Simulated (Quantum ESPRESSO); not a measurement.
Variants of one calculation on HoGa3 (Pm-3m, 4 atoms in the cell)

```xyz
4
Lattice="4.1485 0.0000 0.0000 0.0000 4.1485 0.0000 0.0000 0.0000 4.1485" Properties=species:S:1:pos:R:3 pbc="T T T"
Ho     0.0000     0.0000     0.0000
Ga     0.0000     2.0742     2.0742
Ga     2.0742     0.0000     2.0742
Ga     2.0742     2.0742     0.0000
```
Moments meant for the start (each program seeds them in its own way; μB, in the order of the atoms Ho Ga Ga Ga): 4.0 0.0 0.0 0.0.

Base run A: Quantum ESPRESSO with PBEsol, SSSP 1.1.2 efficiency (PBE) pseudopotentials, self-consistent single point.

Its settings: ecutwfc = 70 Ry; ecutrho = 560 Ry; occupations = smearing; smearing = fd; degauss = 0.0073499 Ry; nspin = 2; input_dft = pbesol; potentials = {Ho: Ho.GGA-PBE-paw-v1.0.UPF, Ga: Ga.pbe-dn-kjpaw_psl.1.0.0.UPF}; K_POINTS = automatic 4 4 4 1 1 1; conv_thr = 1e-10 Ry; mixing_beta = 0.3.

The starting cell comes from a database of computed structures (which also holds hypothetical and non-ambient phases and stackings), without a prior relaxation at this level. Its lattice was rescaled by a random factor within 2.5 % of one. With one magnetic atom in the cell only a parallel order is possible. With U or open f shells several self-consistent states can exist. The f electrons are in the valence without U or exact exchange, which can misplace them near the Fermi level. Spin-orbit terms, which matter for f shells, are left out. Without a gap this mesh is coarse (it stands for a supercell whose shortest vector is 17 Å).

ΔF is the free energy per atom less that of run A. A dash stands where there is no value to compare (another energy zero or no entropy term, no result, no spin, no clean gap, or a mesh too coarse for one). Total energies depend on the potentials, the functional and any Hubbard or dispersion term, so they are compared only between runs that share all of them.

Runs D sample the zone with one or two k-points, far too few for so small a cell.

Runs:
- B: lattice scaled by 0.985; ecutwfc: 70 Ry → 42 Ry; ecutrho: 560 Ry → 336 Ry
- C: ecutwfc: 70 Ry → 80 Ry; ecutrho: 560 Ry → 640 Ry
- D: K_POINTS: automatic 4 4 4 1 1 1 → automatic 1 1 1 1 1 1
- E: nbnd: default → 38
- F: smearing: fd → cold
- G: conv_thr: 1e-10 Ry → 1e-05 Ry
- H: input_dft: pbesol → wc [Wu-Cohen GGA]

```
run  ΔF (meV/atom)  pressure (GPa)  size of the net moment (μB/atom)  k-points
---  -------------  --------------  --------------------------------  --------
A             0.00            0.64                              0.89         4
B             81.7            1.81                              0.89         4
C            -1.85            0.80                              0.89         4
D           -909.8            0.80                              1.50         1
E             0.00            0.64                              0.89         4
F             24.2            0.52                              0.88         4
G             0.05            6.09                              0.89         4
H                –            1.14                              0.90         4
```

Run B against A: The free energy goes up by 81.7 meV/atom, the pressure goes from 0.64 to 1.81 GPa and the size of the net moment stays at 0.89 μB/atom. The lattice and the cutoffs change together here, so these differences mix compression with the basis-set error of the lower cutoffs and don't measure compression alone.

Run H against A: The pressure goes from 0.64 to 1.14 GPa and the size of the net moment hardly changes (0.89 to 0.90 μB/atom).
